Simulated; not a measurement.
Consider a periodic stack without vacuum, hexagonal WC (1 0 0) on germanium (0 0 1) (film strained to the substrate, started from cuts of the bulks and a machine-learned relaxation; slabs Ge12 and W8C8, which can lie off the formulas): substrate slab Ge12, film W8C8, surface cells [[1, 0], [1, 1]] and [[-1, 1], [-1, -1]], film strained by -1.4 and +1.2 %, outermost planes Ge/Ge and C/W as cut, which need not be the usual terminations and can put a slab off its formula. Its start:

```
CELL_PARAMETERS angstrom
      4.07294     0.00000     0.12798
      0.00000     4.07294    -0.05259
      0.58229     1.64570    26.56888
ATOMIC_POSITIONS crystal
  Ge 0.16668 0.59282 0.03837
  Ge 0.69433 0.07316 0.03983
  Ge 0.59546 0.42768 0.17899
  Ge 0.11147 0.36174 0.12653
  Ge 0.05378 0.87566 0.28678
  Ge 0.57504 0.91137 0.23297
  Ge 0.48845 0.32480 0.39470
  Ge 0.01311 0.35583 0.34062
  Ge 0.89617 0.75951 0.50375
  Ge 0.41743 0.80650 0.44873
  Ge 0.55774 0.01521 0.57841
  Ge 0.12407 0.44067 0.57867
  W  0.05038 0.94963 0.68672
  W  0.54693 0.44920 0.68674
  C  0.81945 0.21702 0.62826
  C  0.31873 0.71659 0.62772
  W  0.26708 0.16980 0.78297
  W  0.76740 0.67017 0.78292
  C  0.03731 0.43934 0.71935
  C  0.53858 0.93874 0.71926
  W  0.48544 0.38946 0.87876
  W  0.98503 0.88844 0.87926
  C  0.25621 0.66045 0.81507
  C  0.75668 0.15990 0.81506
  W  0.69368 0.60010 0.97412
  W  0.20859 0.10965 0.97355
  C  0.47521 0.87854 0.91038
  C  0.97469 0.37876 0.91046
```

The start was prepared with a machine-learned potential, and the result is one local minimum, with the in-plane cell held and forces under 0.04 eV/Å; the film can end far from its bulk form.

Computed with PBE (plane waves to 420 eV, PAW). Scalar-relativistic, without spin–orbit coupling; the runs are not spin-polarised. Its k-point mesh 8×8×1, Fermi–Dirac width 0.05 eV.

Predict the relaxed interface.


- period = 26.53 Å
- heights between the nearest atoms of the two slabs at the two interfaces = 1.23 and 1.82 Å
- Ge–W contacts across the interfaces within 1.22 times the sum of covalent radii = 12, mean 3.00 Å
- C–Ge contacts across the interfaces within 1.22 times the sum of covalent radii = 4, mean 1.92 Å
